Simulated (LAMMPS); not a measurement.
LAMMPS 22 Jul 2025, classical MD, Buckingham with full ionic charges: MgO, 1728 atoms.

| Item | Value |
|---|---|
| task | MD, nve |
| potential | Buckingham with full ionic charges |
| copies of the repeat unit | 6×6×6 |
| shape (slab and sphere leave vacuum in the box) | bulk |
| steps | 2000 |
| timestep | 1 fs |
| thermo | 50 |
| kspace_style | pppm |
| kspace_accuracy | 0.0001 |
| pair cutoff | 10 Å |
| newton | on (default) |
| atom_modify sort (bins of 2 Å where set) | 1000 (default) |
| comm_style | brick (default) |
| kspace_modify | order 5 diff ik (default) |
| box | 25.3 × 25.3 × 25.3 Å |
| start | generated rock salt lattice, warmed in an untimed run |

All runs start from one configuration, warmed at this fixed volume for 1000 steps under a thermostat at 600 K. The run at a skin of 2 Å has a mean temperature of 591 K and a mean pressure of 1.4 GPa.

One run each, on a shared machine, so no times are given.

With neigh_modify every 1 delay 0 check yes, skins of 0.1, 0.3, 0.5, 1, 1.5, 2, 3 Å were run. Further schedules:
- skin 1 Å, every 20 delay 0 check no
- skin 1 Å, every 10 delay 0 check yes
- skin 2 Å, every 1 delay 10 check yes
- skin 2 Å, every 10 delay 0 check yes
- skin 2 Å, every 20 delay 0 check no
- skin 1 Å, every 100 delay 0 check no
- skin 1 Å, every 1 delay 10 check yes

A schedule rebuilds too seldom if it shows a dangerous build, rebuilds less often than the check at every step does at that skin, or fails.

Question: How often does the distance check rebuild the lists at each skin, and which schedules rebuild too seldom?

Answer: With the check at every step the rebuilds are 697 at 0.1 Å, 278 at 0.3 Å, 164 at 0.5 Å, 39 at 1 Å, 0 at 1.5 Å, 0 at 2 Å, 0 at 3 Å. Too seldom: skin 1 Å, every 10 delay 0 check yes; skin 1 Å, every 100 delay 0 check no.

```csv
setting,rebuilds,dangerous builds,list entries an atom,change of the total energy (meV/atom)
"skin 0.1 Å, every 1 delay 0 check yes",697,—,230,+0.0021
"skin 0.3 Å, every 1 delay 0 check yes",278,—,235,+0.0021
"skin 0.5 Å, every 1 delay 0 check yes",164,—,248,+0.0021
"skin 1 Å, every 1 delay 0 check yes",39,—,304,+0.0021
"skin 1.5 Å, every 1 delay 0 check yes",0,—,351,+0.0021
"skin 2 Å, every 1 delay 0 check yes",0,—,378,+0.0021
"skin 3 Å, every 1 delay 0 check yes",0,—,494,+0.0021
"skin 1 Å, every 20 delay 0 check no",100,not counted,304,+0.0021
"skin 1 Å, every 10 delay 0 check yes",36,0,304,+0.0021
"skin 2 Å, every 1 delay 10 check yes",0,0,378,+0.0021
"skin 2 Å, every 10 delay 0 check yes",0,0,378,+0.0021
"skin 2 Å, every 20 delay 0 check no",100,not counted,378,+0.0021
"skin 1 Å, every 100 delay 0 check no",20,not counted,304,+0.0021
"skin 1 Å, every 1 delay 10 check yes",39,0,304,+0.0021
```

Where the energy changes as in the checked runs, the late rebuilds cost nothing that shows in this run. List entries are as LAMMPS prints them (Ave neighs/atom).
